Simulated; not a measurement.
Defect calculation: N interstitial in metastable TaN (P-6m2)

The numbers are results of PBE, PAW (plane waves to 420 eV), not measurements. Details: 96-site cell; 4×4×3 shifted k-points; start: void with 3N nearest; no spin–orbit coupling; energies good to tenths of an eV; the relaxation kept the symmetry of the starting site; relaxed from one start, so a lower configuration may exist; flagged in the runs: a host that isn't quite at rest in this cell.

Neighbours after relaxation, in Å: of the N atom: N 2.06, N 2.07, N 2.07, then a cage of Ta atoms at about 2.2.

Formation energies E_f are those of the neutral cell. Chemical conditions: N-rich (Δμ(N) = -0.76 eV, bounded by Ta3N5 (Cmcm); only phases computed here count, gases as isolated molecules at 0 K); Ta-rich (Δμ(N) = -1.79 eV, bounded by Ta2N (P-31m); only phases computed here count, gases as isolated molecules at 0 K). Reference phases: N: N2 molecule in a box.

The name describes the start; the neighbours show where the added atom ended.

```csv
charge,moment (μB),largest move off a lattice site (Å),"E_f, N-rich (eV)","E_f, Ta-rich (eV)"
0,not spin-polarised,0.37,7.44,8.48
```

Flagged in the runs: a host that isn't quite at rest in this cell.
